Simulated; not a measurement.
Zr under load (space group P6_3/mmc), PBEsol, DFPT electron-phonon coupling, linearised Boltzmann equation. Condition of this run: biaxial stress xx = yy = 3 GPa (compression positive) (the target of the relaxation). Phonon-limited resistivity 42.5 μΩ·cm at 300 K along z (a = (3.12, 0.00, 0.00) Å; b = (-1.56, 2.70, 0.00) Å; c = (0.00, 0.00, 5.21) Å), 55.0 μΩ·cm at 400 K, Drude plasma energy 4.76 eV.

Q: What Drude relaxation time do resistivity and plasma energy imply?

A: ω_p = 7.23e15 s⁻¹, so τ = 1/(ε₀ ω_p² ρ) = 5.08 fs, a damping ħ/τ of 130 meV.

Q: What temperature coefficient of resistance follows, and how does it compare with 1/T?

A: (ρ₄₀₀ − ρ₃₀₀)/(100 K × ρ₃₀₀) = 2.94×10⁻³ K⁻¹, against 1/T = 3.33×10⁻³ K⁻¹ for a resistivity proportional to T. It lies lower, but the difference is too small to interpret: halving the electron mesh moves the resistivity by up to 10 % at 300 K and 13 % at 400 K.

Q: What is the classical skin depth at 1 GHz (nonmagnetic, μ₀ = 1.257×10⁻⁶ H/m)?

A: δ = √(ρ/(π f μ₀)) = 10400 nm.

A metal at this level (no band gap). Only scattering by harmonic phonons is included (no impurities, grain boundaries, electron-electron scattering or thermal expansion). Spin-orbit coupling is left out. The squared frequency of the phonon mode least converged on the k mesh is uncertain by about 11 %. The run warned that the eigensolver left some states short of its tolerance. Halving the electron mesh (32x32x16) moves the resistivity by up to 10 % at 300 K. Smearing 0.20 eV; phonons on a 5x5x3 q mesh, which this run doesn't test.
